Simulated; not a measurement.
Run on the (110) slab of TiAl (cut from a parent of space group no. 123; 8 atoms in the cell): relaxation of the atoms.

Computed with revPBE, default PAW files made with PBE (plane waves).

The change in words: atoms moved at random; relax: default → atoms; relax.f_tol: default → 0.03 eV/Å. Reference geometry:
```
CELL_PARAMETERS angstrom
      4.06642     0.00000     0.00000
      0.00000     3.97500     0.00000
      0.00000     0.00000    19.96250
ATOMIC_POSITIONS crystal
  Ti 0.49831 0.25936 0.34998
  Ti 0.50257 0.74308 0.45050
  Ti 0.49919 0.25298 0.54965
  Ti 0.50047 0.74275 0.64835
  Al 0.99965 0.75245 0.35125
  Al 0.00747 0.25327 0.45276
  Al 0.99796 0.75077 0.54834
  Al 0.99438 0.24535 0.64918
```

Reference input (self-consistent single point, DFT, revPBE, plane waves, default PAW files made with PBE): basis.ecutwfc = 420 eV; kpoints.mp_grid.grid = 6 6 1; hamiltonian.xc = revpbe; hamiltonian.pseudopotentials = {kind: paw} (the program's default PAW files); scf.occupations.method = methfessel_paxton; scf.occupations.width = 0.1 eV. This run's input differs from it in these lines:

Input:
```diff
@@ -7,10 +7,10 @@
   atoms:
-    - { symbol: Ti, position: [0.498308, 0.259357, 0.349982] }
-    - { symbol: Ti, position: [0.502568, 0.743077, 0.450496] }
-    - { symbol: Ti, position: [0.499190, 0.252984, 0.549652] }
-    - { symbol: Ti, position: [0.500467, 0.742754, 0.648347] }
-    - { symbol: Al, position: [-0.000347, 0.752447, 0.351252] }
-    - { symbol: Al, position: [0.007468, 0.253266, 0.452755] }
-    - { symbol: Al, position: [-0.002036, 0.750768, 0.548340] }
-    - { symbol: Al, position: [-0.005617, 0.245347, 0.649176] }
+    - { symbol: Ti, position: [0.497932, 0.262806, 0.351143] }
+    - { symbol: Ti, position: [0.498072, 0.741742, 0.448845] }
+    - { symbol: Ti, position: [0.496894, 0.252588, 0.550000] }
+    - { symbol: Ti, position: [0.499624, 0.736175, 0.649041] }
+    - { symbol: Al, position: [0.004272, 0.747594, 0.349233] }
+    - { symbol: Al, position: [0.018675, 0.262249, 0.453926] }
+    - { symbol: Al, position: [-0.003250, 0.758837, 0.547359] }
+    - { symbol: Al, position: [-0.012219, 0.238009, 0.650453] }
 basis:
@@ -24,2 +24,4 @@
   occupations: { method: methfessel_paxton, width: 0.1 }
+relax:
+  f_tol: 0.03
 output:
```

Output (repeated stretches shortened):

```
   [... SCF lines of the steps left out ...]
relax step   1: F+E_penalty+E_count = -12169.54353914 eV  Δ(F+E_penalty+E_count) = +0.000e0 eV  max|allowed force component| = 9.542e-1 eV/Å  Δτ_max = 0.0000 Å  (6 SCF iters, dr2 threshold 2.25e-5 eV, accepted)
relax step   2: F+E_penalty+E_count = -12169.68380189 eV  Δ(F+E_penalty+E_count) = -1.403e-1 eV  max|allowed force component| = 3.902e-1 eV/Å  Δτ_max = 0.1821 Å  (5 SCF iters, dr2 threshold 5.69e-5 eV, accepted)
relax step   3: F+E_penalty+E_count = -12169.71553020 eV  Δ(F+E_penalty+E_count) = -3.173e-2 eV  max|allowed force component| = 3.891e-2 eV/Å  Δτ_max = 0.0454 Å  (6 SCF iters, dr2 threshold 9.51e-6 eV, accepted)
relax step   4: F+E_penalty+E_count = -12169.71595074 eV  Δ(F+E_penalty+E_count) = -4.205e-4 eV  max|allowed force component| = 1.462e-3 eV/Å  Δτ_max = 0.0074 Å  (6 SCF iters, accepted)
Stability not checked (fill_not_monotonic)
Free energy (F): -12169.715951 eV
Internal energy: -12169.714039 eV  (E = F + TS)
E sigma→0 (E₀):  -12169.715473 eV
Entropy (-TS):   -0.001912 eV (-0.239 meV/atom)
Fermi energy:    2.195236 eV
--- Forces (eV/Å), atoms counted from 1 ---
  atom   1  Ti    -0.00103800    -0.00095547     0.00116632
  atom   2  Ti     0.00067636    -0.00016479    -0.00121846
  atom   3  Ti    -0.00069182     0.00074773     0.00134931
  atom   4  Ti     0.00048953    -0.00027639    -0.00146001
  atom   5  Al     0.00000934    -0.00028039     0.00088589
  atom   6  Al     0.00025571     0.00054593     0.00056200
   [... lines left out ...]
    - { symbol: Al, position: [2.786126490458811e-5, 0.7501064563383054, 0.34915672818741567] }
    - { symbol: Al, position: [-9.035537350346624e-7, 0.25001435505961234, 0.4478869183005757] }
    - { symbol: Al, position: [-3.0099545013919047e-5, 0.7499584691536723, 0.5521122297382404] }
    - { symbol: Al, position: [-8.108255013560469e-6, 0.2498990031776697, 0.6508429744960784] }
```

The run converged. 

Summary of the result:
| Item | Result |
|---|---|
| Free energy E − TS (on the zero of these files) | -12169.7160 eV |
| Fermi level (on the code's own zero) | 2.20 eV |
| Pressure averaged over the cell with its vacuum | -0.88 GPa |
| Largest force (vector length) | 0.002 eV/Å |
| Relaxation steps | 4 |

The starting cell comes from a database of computed structures (which also holds hypothetical and non-ambient phases and stackings), without a prior relaxation at this level. The slab is cut from that crystal, and its faces start unrelaxed. Its atoms were displaced at random. For this run, on top of that: atoms moved at random. Spin polarisation is off.

Cost on one core of a shared machine: roughly 2 min.
